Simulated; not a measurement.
## Formation enthalpy of SnGe (model structure, from the CsCl type, Pm-3m, No. 221) at several levels of theory

Values are static-lattice 0 K energies relative to β-Sn and diamond Ge. No measured value is used here.

```json
[
 {"level (code)": "PBE", "value (eV/atom)": "0.204"},
 {"level (code)": "PBEsol", "value (eV/atom)": "0.173"},
 {"level (code)": "PBE-D3(BJ)", "value (eV/atom)": "(withheld)"}
]
```

Problem. Fill in the missing entries.

Solution. 
- PBE-D3(BJ), value (eV/atom): 0.166

Density-functional levels without +SOC have no spin–orbit coupling, which shifts binding energies of heavy elements. Each level is taken at its own relaxed cell. At PBE-D3(BJ) a distance in the relaxed geometry lies near a switch of the dispersion term, which can move the cell. The program's density-functional and Hartree–Fock values are scalar-relativistic unless marked +SOC, with PAW data made under PBE.

A model structure was made by putting elements into a prototype or built by hand; it is no filed structure, need not be a known phase, and can be a saddle point held by its symmetry.
